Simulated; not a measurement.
# Response to strain in Cd

Base system: Cd in the hcp (Mg type) structure (space group P6_3/mmc, No. 194; a = 3.029 Å, c = 5.759 Å; relaxed with 0.1 eV smearing). Axes: x lies along a and z along c of the hexagonal cell.

Strains are applied to the cell and any free atomic positions relax.

Calculations: DFT with PBE, PAW potentials and a 420 eV plane-wave cutoff, without spin-orbit coupling.

Notes on the quantities. energy relative to the base: free energy F.

| uniaxial strain ε_xx (%) | energy relative to the base (meV/atom) |
|---|---|
| -3 | 5.9 |
| -2.5 | 4.0 |
| -2 | 2.5 |
| -1.5 | 1.4 |
| -1 | 0.6 |
| -0.5 | ? |
| 0 | 0.0 |

Task: Fit ΔE = Aε² + Bε³ (ε in %) to the rows shown and predict the withheld row.

Result: Least squares on the printed values gives A = 0.573 and B = -0.027 meV/atom (largest residual 0.0 meV/atom); this predicts 0.1 meV/atom, and the run gives 0.2 meV/atom, in agreement.

No phonon test of stability was made.
